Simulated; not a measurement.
**Worked example: self-consistent single point of TlI (Cmcm, 4 atoms in the cell) in the unnamed code**

Computed with LDA (PW92), default PAW files made with PBE (plane waves; the unnamed code).

Input:

Unnamed-code input:
```yaml
# TlI
crystal:
  lattice:
    - [2.344758, -6.563717, 0.000000]
    - [2.344758, 6.563717, 0.000000]
    - [0.000000, 0.000000, 5.259391]
  atoms:
    - { symbol: Tl, position: [0.391540, 0.608460, 0.750000] }
    - { symbol: Tl, position: [0.608460, 0.391540, 0.250000] }
    - { symbol: I, position: [0.136010, 0.863990, 0.750000] }
    - { symbol: I, position: [0.863990, 0.136010, 0.250000] }
basis:
  ecutwfc: 30.9 Ry
kpoints:
  mp_grid: { grid: [6, 6, 5] }
hamiltonian:
  xc: lda
  pseudopotentials: { kind: paw }
scf:
  occupations: { method: fixed }
output:
  forces: true
  eigenvalues: true
  stress: true
```

Output, abridged:

```
WARN dft: RAYON_NUM_THREADS=1 ignored (pool sized by the plan → 1); use --threads N
Pseudopotentials: kind: paw
Pseudopotential: Tl, paw, valence charge 13
Pseudopotential: I, paw, valence charge 17
Crystal: 4 atoms, lattice volume = 161.888 Å³
Basis set: ecut = 420.4159175005146 eV, 3163 PW (Γ)
Bands: 36, of which v1, the nominal top of the filled ones, is band 30 counted from 1 (29 counted from 0)
Symmetry: 8 space group operations
Space group: Cmcm (ITA 63), of the structure as read, at distance tolerance 5.5e-5 Å
k-points: 39 of 180
PAW frozen core: Tl, regenerated for the run's functional, and the local potential with it
PAW frozen core: I, regenerated for the run's functional, and the local potential with it
Initial density: superposition of atomic densities (neutral atoms: chi_scale 0, normalization atom), corrected by the library's trained network
Initial wavefunctions: pseudopotential atomic-orbital guess
Eigensolver: davidson
Functional: x = slater, c = lda
SCF iter   1: F=—  HF=-37006.931651 eV  |F-HF|=—  |Δ(HF+E_count)|=         —  Δρ=4.05e-3  dr2=2.47e-2  ethr=1.77e-3  ⟨swp⟩=5.6  Hψ=4881  notcnv=0  defer=146
all-band conjugate gradients solve this SCF's bands
preconditioner: auto → Resta (q_TF=auto, 2.312 Å⁻¹)
SCF iter   2: F=—  HF=-37006.920976 eV  |F-HF|=—  |Δ(HF+E_count)|=   1.07e-2  Δρ=2.03e-3  dr2=5.71e-3  ethr=4.11e-5  ⟨swp⟩=2.2  Hψ=2502  notcnv=0  defer=156
SCF iter   3: F=—  HF=-37006.919630 eV  |F-HF|=—  |Δ(HF+E_count)|=   1.35e-3  Δρ=4.08e-4  dr2=2.76e-4  ethr=9.52e-6  ⟨swp⟩=3.0  Hψ=2353  notcnv=0  defer=156
SCF iter   4: F=—  HF=-37006.919566 eV  |F-HF|=—  |Δ(HF+E_count)|=   6.42e-5  Δρ=1.19e-4  dr2=3.78e-5  ethr=4.60e-7  ⟨swp⟩=2.0  Hψ=2508  notcnv=0  defer=152
SCF iter   5: F=—  HF=-37006.919555 eV  |F-HF|=—  |Δ(HF+E_count)|=   1.08e-5  Δρ=3.01e-5  dr2=1.13e-6  ethr=6.29e-8  ⟨swp⟩=2.1  Hψ=2123  notcnv=0  defer=141
SCF iter   6: F=-37006.919556 eV  HF=-37006.919556 eV  |F-HF|=1.27e-8  |Δ(HF+E_count)|=   5.41e-7  Δρ=6.01e-6  dr2=7.86e-8  ethr=1.67e-10  ⟨swp⟩=12.6  Hψ=8089  notcnv=0
SCF 1 converged in 6 iterations: F = -37006.919556 eV  dr2 = 7.86e-8
SCF converged after 6 iterations
Free energy (F): -37006.919556 eV
Harris-Foulkes:  -37006.919556 eV  (|F-HF|=1.27e-8)
Internal energy: -37006.919556 eV  (E = F + TS)
E sigma→0 (E₀):  -37006.919556 eV
Fermi energy:    4.762712 eV
--- Per-component energies (eV) ---
  E_band       = -864.187746
  E_kinetic    = 1040.149304
  E_local      = -6147.891683  (includes V_loc(G=0)·N_el)
  E_nonlocal   = 472.163633
  E_hartree    = 2847.720803
  E_xc         = -710.997812
  E_vxc        = -541.158754  (∫ρ·V_xc dr)
  E_paw        = -29052.120016  (= ΣΔE_a)
  E_vpaw       = -1382.888180  (= ΣTr[D̂ρ^β])
  E_aug_tail   = 0.000168  (compensation charges beyond the density's cutoff)
  E_ewald      = -5457.223261
  E_core_change = 1.279308  (= ΣΔE_core)
  E_smearing   = -0.000000  (= −TS)
  E_closure    = 0.000000  (closes the sum)
  Σ components = -37006.919556   (vs F -37006.919556, Δ=0.00e0)
--- Forces (eV/Å), atoms counted from 1 ---
  atom   1  Tl     0.00000000     0.09779322     0.00000000
  atom   2  Tl    -0.00000000    -0.09779322     0.00000000
  atom   3  I     -0.00000000    -0.00455420     0.00000000
  atom   4  I      0.00000000     0.00455420     0.00000000
  max |Σ_I F_I| component: 0.00e0 eV/Å
--- Stress (GPa, compression-positive) ---
       -2.440722      -0.000000       0.000000
       -0.000000      -2.465842      -0.000000
        0.000000      -0.000000      -2.670484
  P = ⅓ Tr σ = -2.5257 GPa (-25.257 kbar)
  The stress holds the Pulay correction. Without it, at fixed plane waves, as pw.x and ABINIT print it: P = -2.5523 GPa
--- Band table (eV; the first three rows and the last of 39) ---
  k-point 0: bands = ["-38.8305", "-38.8305", "-38.8292", "-38.8291", "-38.8286", "-38.8283", "-38.8240", "-38.8239", "-38.8235", "-38.8235", "-6.8639", "-6.5770", "-5.3272", "-5.2952", "-5.2579", "-5.2484", "-5.2473", "-5.2340", "-5.2261", [...]
  k-point 1: bands = ["-38.8305", "-38.8305", "-38.8292", "-38.8291", "-38.8286", "-38.8284", "-38.8240", "-38.8240", "-38.8235", "-38.8235", "-6.8050", "-6.5687", "-5.3207", "-5.2946", "-5.2670", "-5.2587", "-5.2429", "-5.2283", "-5.2277", [...]
  k-point 2: bands = ["-38.8305", "-38.8305", "-38.8292", "-38.8292", "-38.8285", "-38.8284", "-38.8240", "-38.8240", "-38.8235", "-38.8235", "-6.6761", "-6.5830", "-5.3050", "-5.2950", "-5.2767", "-5.2731", "-5.2315", "-5.2266", "-5.2214", [...]
  k-point 38: bands = ["-38.8305", "-38.8305", "-38.8292", "-38.8291", "-38.8285", "-38.8285", "-38.8240", "-38.8240", "-38.8235", "-38.8235", "-6.5949", "-6.5909", "-5.3062", "-5.2835", "-5.2690", "-5.2634", "-5.2623", "-5.2319", "-5.2291", [...]
```

The run converged in 6 iterations.

The starting cell comes from a database of computed structures (which also holds hypothetical and non-ambient phases and stackings), without a prior relaxation at this level. Its lattice was rescaled by up to half a per cent. Spin-orbit coupling is off. The unnamed code's pressure includes its estimate of the finite-basis (Pulay) stress.
